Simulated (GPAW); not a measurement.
# Converging the plane-wave cutoff: CaGaGeH (P3m1, 4 atoms in the cell)

```xyz
4
Lattice="4.1321 0.0000 0.0000 -2.0661 3.5785 0.0000 0.0000 0.0000 4.7748" Properties=species:S:1:pos:R:3 pbc="T T T"
Ca     0.0000     2.3857     0.0500
Ga     0.0000     0.0000     2.6983
Ge     2.0661     1.1928     2.0263
H      0.0000     0.0000     4.4372
```

Computed with LDA (Perdew-Wang 92), GPAW PAW datasets LDA (gpaw-data 1.0.1) (plane waves; GPAW 25.7.0).

Base settings: mode = pw; ecut = 850 eV; xc = LDA; kpts = 3 3 2; mesh shift (steps) = 0 0 0; occupations.name = fermi-dirac; occupations.width = 0 eV; nbands = -8; convergence.forces = 0.001 eV/Å; convergence.bands = -6.

The second cell is the first with its lattice scaled by 0.98.

The mesh stays at the base's, so the ladder's end is converged at best in this setting alone.

Only quantities that move along the ladder and can be compared are tabulated; the gap is left out on so coarse a mesh.

The count of work is k-points × plane waves × bands × iterations; it is no time. 

The starting cell comes from a database of computed structures (which also holds hypothetical and non-ambient phases and stackings), without a prior relaxation at this level. Its lattice was rescaled by up to half a per cent. One atom was moved a little off its site on purpose. In the base run, with a pressure of about -3 GPa the cell is away from its equilibrium volume at this level.

```csv
ecut,free energy less the last step's (meV/atom),energy of the compressed cell less the first (meV/atom),pressure (GPa),largest difference of a force vector from the last step's (eV/Å),count of work / last
300 eV,73.70,-8.98,-5.02,0.019,0.057
340 eV,38.84,-7.58,-4.34,0.013,0.079
380 eV,20.10,-8.47,-3.78,0.010,0.069
425 eV,10.15,-8.19,-3.41,0.006,0.086
470 eV,5.98,-8.27,-3.25,0.004,0.11
510 eV,4.00,-8.22,-3.18,0.002,0.14
595 eV,1.91,-8.23,-3.13,0.001,0.17
680 eV,0.87,-8.25,-3.10,0.000,0.21
765 eV,0.37,-8.27,-3.09,0.001,0.26
850 eV,0.15,-8.27,-3.08,0.001,0.24
935 eV,0.05,-8.27,-3.07,0.001,0.33
1020 eV,0.02,-8.28,-3.08,0.001,0.34
1150 eV,0.00,-8.28,-3.07,0.001,0.47
1275 eV,0.00,-8.28,-3.07,0.001,0.59
1490 eV,0.00,-8.28,-3.07,0.001,0.59
1700 eV,0.00,-8.28,-3.07,0.001,0.72
2040 eV,0.00,-8.28,-3.08,0.000,1.0
```

Coarsest ecut that holds the forces within 0.005 eV/Å of the last step, with all finer ones: 470 eV, at 0.11 of the last step's count of work; the step before is off by 0.006 eV/Å.

Coarsest ecut that holds the free energy within 0.5 meV/atom of the last step, with all finer ones: 765 eV, at 0.26 of the last step's count of work; the step before is off by 0.87 meV/atom.

Coarsest ecut that holds the energy of the compressed cell less the first within 0.5 meV/atom of the last step, with all finer ones: 380 eV, at 0.069 of the last step's count of work; the step before is off by 0.70 meV/atom.

The energy difference between the two cells stays within 1 meV/atom of the last step's from 300 eV on, the total only from 680 eV on: much of the error is common to both cells and cancels.

At the lowest cutoff the pressure lies 1.9 GPa under the last step's, the usual sign of Pulay stress in an incomplete plane-wave basis.
